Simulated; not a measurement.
```yaml
crystal:
  lattice:
    - [3.65695, 0.00000, 0.00000]
    - [-1.82848, 3.16701, 0.00000]
    - [0.00000, 0.00000, 29.97104]
  atoms:
    - { symbol: Be, position: [0.00000, 0.00000, 0.99994] }
    - { symbol: Se, position: [0.00000, 0.00000, 0.07510] }
    - { symbol: Be, position: [0.66667, 0.33333, 0.10018] }
    - { symbol: Se, position: [0.66667, 0.33333, 0.17492] }
    - { symbol: Be, position: [0.33333, 0.66667, 0.19990] }
    - { symbol: Se, position: [0.33333, 0.66667, 0.27470] }
    - { symbol: Be, position: [0.00000, 0.00000, 0.29967] }
    - { symbol: Se, position: [0.00000, 0.00000, 0.37446] }
    - { symbol: Be, position: [0.66667, 0.33333, 0.39960] }
    - { symbol: Se, position: [0.66667, 0.33333, 0.47475] }
    - { symbol: Be, position: [0.00000, 0.00000, 0.50000] }
    - { symbol: Se, position: [0.00000, 0.00000, 0.57510] }
    - { symbol: Be, position: [0.66667, 0.33333, 0.60034] }
    - { symbol: Se, position: [0.66667, 0.33333, 0.67545] }
    - { symbol: Be, position: [0.00000, 0.00000, 0.70052] }
    - { symbol: Se, position: [0.00000, 0.00000, 0.77527] }
    - { symbol: Be, position: [0.33333, 0.66667, 0.80025] }
    - { symbol: Se, position: [0.33333, 0.66667, 0.87504] }
    - { symbol: Be, position: [0.66667, 0.33333, 0.90002] }
    - { symbol: Se, position: [0.66667, 0.33333, 0.97481] }
```

All values below come from PBE (plane waves to 420 eV, PAW). Spin–orbit coupling is left out; PBE gaps are too small against experiment. Its k-point mesh 9×9×2, Fermi–Dirac width 0.01 eV.

Which polytype is this, and how does it compare with the cubic form?

BeSe 10H (hccchhhccc), stacking ACBACACABC, hexagonality 40 %, space group P3m1 (a stacking that need not occur in nature); +2.2 meV/atom against 3C, layer spacing over a = 0.8196 (ideal 0.8165).
